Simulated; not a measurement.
**bcc Mo (1 1 0) on 3C silicon carbide (1 1 1) (film strained to the substrate, faces as cut)**

A periodic stack without vacuum, bcc Mo (1 1 0) on 3C silicon carbide (1 1 1) (film strained to the substrate, faces as cut): substrate slab C30Si30, film Mo30, surface cells [[-2, 3], [-1, -1]] and [[-3, 0], [-2, -2]], film strained by -2.0 and 0.0 %, faces C/Si and Mo/Mo as cut (like faces can put a slab off its formula). Both silicon carbide faces are cut within a Si–C double layer, so each face atom keeps one Si–C bond and has three broken; the usual cut between double layers breaks only one.

The start was prepared with a machine-learned potential, and the result is one local minimum, with the in-plane cell held and forces under 0.04 eV/Å; the film can end far from its bulk form.

Computed with PBE (plane waves to 420 eV, PAW). Spin–orbit coupling is left out; the runs are not spin-polarised; PBE gaps are too small against experiment. Its k-point mesh 4×5×1, Fermi–Dirac width 0.05 eV.

interface area: 41.5 Å²
period: 26.88 Å
gaps between the outermost planes at the two interfaces: 1.86 and 1.18 Å
C–Mo contacts across the interfaces within 1.22 times the sum of covalent radii: 17, mean 2.25 Å
Mo–Si contacts across the interfaces within 1.22 times the sum of covalent radii: 17, mean 2.65 Å
estimate of the barrier: withheld, since the two interfaces are unlike
slope of the mean potential energy in the substrate: -5.6 MV/cm × e

```xyz
90
Lattice="8.1941 -0.0001 0.0499 -1.7559 5.0688 0.0119 -0.0321 -2.0757 26.8700" Properties=species:S:1:pos:R:3 pbc="T T T"
C      4.3059     1.8534     0.6564
C      5.4322     4.7097     0.7797
C      2.0499    -0.1401     0.8166
C      1.4296     4.0348     0.8061
C     -0.9416     2.1601     0.7041
C      5.0048    -0.1944     3.1164
C      5.5807     2.8201     3.2357
C      0.2762     3.7723     3.2922
C      2.6304     1.8217     3.1446
C     -0.2296     0.7723     3.2337
C      3.7981     3.1490     5.7243
C      6.1485     1.1112     5.7470
C      0.8888     2.1162     5.7606
C      3.2233     0.1044     5.7038
C     -1.4700     4.1445     5.7553
C      4.3736     1.4418     8.2677
C      6.7128    -0.5907     8.2821
C      1.4560     0.4162     8.2533
C      2.0326     3.4712     8.2691
C     -0.8933     2.4490     8.2573
C      4.9516    -0.2705    10.7957
C      5.5232     2.7748    10.8284
C      0.2600     3.7959    10.8107
C      2.5968     1.7618    10.7854
C     -0.3109     0.7557    10.7573
C      3.7315     3.0630    13.3557
C      6.1260     1.0656    13.3030
C      0.8319     2.1081    13.3383
C      3.2017     0.0735    13.2984
C      0.2188    -0.9362    13.2886
Si     4.4007     1.5406     2.5030
Si     5.0684     4.5281     2.5834
Si     1.5148     0.3802     2.6010
Si     2.0038     3.5399     2.5795
Si    -0.8691     2.4131     2.5682
Si     4.9855    -0.2232     5.0526
Si     5.5650     2.8065     5.1195
Si     0.2837     3.7954     5.1424
Si     2.6297     1.8014     5.0722
Si    -0.2698     0.7701     5.1091
Si     3.7886     3.1361     7.6276
Si     6.1340     1.1016     7.6426
Si     0.8727     2.1108     7.6363
Si     3.2125     0.0935     7.6073
Si    -1.4772     4.1394     7.6281
Si     4.3619     1.4279    10.1632
Si     6.7080    -0.6001    10.1693
Si     1.4426     0.4108    10.1364
Si     2.0185     3.4584    10.1600
Si    -0.9055     2.4456    10.1459
Si     4.9496    -0.2941    12.6795
Si     5.5040     2.7578    12.7251
Si     0.2465     3.7923    12.7133
Si     2.5800     1.7502    12.6696
Si    -0.3216     0.7556    12.6374
Si     3.5510     2.7847    15.2443
Si     6.3090     0.8219    15.1625
Si     0.8214     2.2802    15.2388
Si     3.4830     0.1576    15.1566
Si    -0.1502    -0.7818    15.1405
Mo    -0.9280     3.6292    17.2052
Mo     4.4976     3.7967    17.2003
Mo    -0.1655     1.0984    17.1189
Mo     1.7167     3.7365    17.1104
Mo     5.1794     1.2510    17.2098
Mo     2.5143     1.2314    17.1524
Mo     7.0947    -0.0778    19.4733
Mo     4.3719    -0.0773    19.4229
Mo     6.2312     2.4429    19.4505
Mo     1.6519    -0.1018    19.4049
Mo     3.4644     2.4715    19.4495
Mo     0.7774     2.4241    19.4392
Mo     5.2770     1.1722    21.6890
Mo     2.5589     1.1657    21.6764
Mo     6.1769    -1.3654    21.6768
Mo    -0.1749     1.1729    21.6675
Mo     3.4203    -1.3645    21.6924
Mo     0.6877    -1.3610    21.6600
Mo     3.4766     2.4033    23.9805
Mo     0.7364     2.4364    23.8854
Mo     4.3799    -0.1050    23.8893
Mo     6.2130     2.4578    24.0224
Mo     1.6141    -0.1039    23.9777
Mo     7.0547    -0.1069    23.9856
Mo     3.3926    -1.4272    26.1371
Mo     0.5586    -1.4541    26.3216
Mo     2.5851     1.1049    26.1247
Mo     6.0874    -1.2748    26.2589
Mo    -0.1199     1.1766    26.1829
Mo     5.2508     1.1742    26.2892
```
